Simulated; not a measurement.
# MgS: pressure series

The reference is MgS in the rock salt structure (space group Fm-3m, No. 225; a = 5.182 Å).

Cell and atoms are relaxed at each pressure.

Method: PBEsol/PAW, no spin-orbit coupling.

```json
[
 {"variant": "base", "electron mass": "0.53 mₑ along k, 0.29 mₑ across (at X)", "band gap": "2.73 eV", "width of the top valence band": "2.43 eV"},
 {"variant": "pressure −2 GPa", "electron mass": "0.52 mₑ along k, 0.29 mₑ across (at X)", "band gap": "2.67 eV", "width of the top valence band": "2.35 eV"},
 {"variant": "pressure −1 GPa", "electron mass": "0.53 mₑ along k, 0.29 mₑ across (at X)", "band gap": "2.70 eV", "width of the top valence band": "2.39 eV"},
 {"variant": "pressure 0.9 GPa", "electron mass": "0.53 mₑ along k, 0.29 mₑ across (at X)", "band gap": "2.75 eV", "width of the top valence band": "2.46 eV"},
 {"variant": "pressure 2.1 GPa", "electron mass": "0.53 mₑ along k, 0.29 mₑ across (at X)", "band gap": "2.78 eV", "width of the top valence band": "2.50 eV"},
 {"variant": "pressure 4.5 GPa", "electron mass": "0.54 mₑ along k, 0.29 mₑ across (at X)", "band gap": "2.83 eV", "width of the top valence band": "2.58 eV"},
 {"variant": "pressure 9 GPa", "electron mass": "0.54 mₑ along k, 0.29 mₑ across (at X)", "band gap": "2.91 eV", "width of the top valence band": "2.71 eV"},
 {"variant": "pressure 15 GPa", "electron mass": "0.55 mₑ along k, 0.29 mₑ across (at X)", "band gap": "3.00 eV", "width of the top valence band": "2.87 eV"},
 {"variant": "pressure 30 GPa", "electron mass": "…", "band gap": "…", "width of the top valence band": "…"}
]
```

Complete the table.


- pressure 30 GPa, electron mass: 0.57 mₑ along k, 0.29 mₑ across (at X)
- pressure 30 GPa, band gap: 3.16 eV
- pressure 30 GPa, width of the top valence band: 3.21 eV

Load acts through the strain it causes; cell and atoms are relaxed under it. Masses are band curvatures over ±0.01 Å⁻¹ around the edge. Along k means along the line from Γ to the band edge. Stability against distortions was not tested. Competing high-pressure phases were not computed.
